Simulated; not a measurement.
End structure of the (111) surface of tetragonal SrTiO3 in its 1x1 cell (cut with top plane 2 O + 2 Sr, bottom plane 2 O + 2 Sr), relaxed from an ideal cut (the real face may reconstruct), outermost plane spacing 0.73 Å in the ideal cut (one of several cuts of this face), with 2 Sr, 2 O a cell over the bulk's ratio:

```xyz
64
Lattice="7.8564 0.0000 0.0000 3.9282 8.8170 0.0000 0.0000 0.0000 27.0000" Properties=species:S:1:pos:R:3 pbc="T T T"
O      3.9115     1.8680     8.3336
O      7.8731     1.8680     8.3336
Sr     5.8923     6.1653     8.5935
Sr     9.8205     6.2321     8.5732
O      1.9641     3.8355     8.7921
O      7.9329     7.8519     9.0603
O      3.8517     7.8519     9.0603
Ti     3.8783     3.3972     9.1842
Ti     7.9062     3.3972     9.1842
O      5.8923     3.7079     9.0373
O      7.8363     5.3755     9.8726
O      3.9483     5.3755     9.8726
Sr     5.8923     0.9094     9.6273
Sr     1.9641     0.8620     9.6960
O      5.8923     7.1813    10.8012
O      8.0640     2.7401    10.8736
O      3.7205     2.7401    10.8736
Ti     7.8630     7.1765    10.7923
Ti     3.9216     7.1765    10.7923
O      9.8205     6.9984    10.9711
O      7.8174     0.0467    11.7127
O      3.9671     0.0467    11.7127
Sr     9.8205     4.4515    11.7977
Sr     5.8923     4.4291    11.7545
O      5.8923     1.9093    12.4404
O      4.0842     6.1754    12.6416
O      7.7003     6.1754    12.6416
Ti     7.8458     1.7552    12.6693
Ti     3.9388     1.7552    12.6693
O      1.9641     1.6998    12.7489
O      3.9131     3.5501    13.5000
O      7.8714     3.5501    13.5000
Sr     5.8923     7.9590    13.4936
Sr     9.8205     7.9583    13.5064
O      9.8205     5.4004    14.2511
O      4.0843     0.9248    14.3584
O      7.7003     0.9248    14.3584
Ti     3.9388     5.3450    14.3307
Ti     7.8458     5.3450    14.3307
O      5.8923     5.1909    14.5596
O      7.8174     7.0535    15.2873
O      3.9671     7.0535    15.2873
Sr     5.8923     2.6711    15.2455
Sr     1.9641     2.6487    15.2023
O      1.9641     0.1018    16.0289
O      8.0640     4.3601    16.1264
O      3.7205     4.3601    16.1264
Ti     3.9216    -0.0762    16.2077
Ti     7.8630    -0.0762    16.2077
O      9.8205     8.7360    16.1988
O      7.8363     1.7248    17.1274
O      3.9483     1.7248    17.1274
Sr     9.8205     6.2382    17.3040
Sr     5.8923     6.1909    17.3727
O      5.8923     3.3923    17.9627
O      4.0047     8.0653    17.9397
O      7.7799     8.0653    17.9397
Ti     7.9062     3.7030    17.8158
Ti     3.8783     3.7030    17.8158
O      1.9641     3.2647    18.2079
O      3.9115     5.2322    18.6664
O      7.8731     5.2322    18.6664
Sr     1.9641     0.8681    18.4268
Sr     5.8923     0.9349    18.4065
```

Set-up: 64 atoms, O38Sr14Ti12, 10.6 Å thick at the start; mesh 4x3x1; 0.025 eV smearing; dipole correction on; single point; on the structure that PBE left under its start's symmetry; no spin, no spin-orbit, no U.

**Question.** Estimate the highest filled level below the top vacuum level that the program with r2SCAN, at the PBE geometry returns for this input.

**Answer.** 4.56 eV

**Question.** Estimate the gap of the slab on its k-mesh that r2SCAN, at the PBE geometry returns for this input.

**Answer.** 2.47 eV
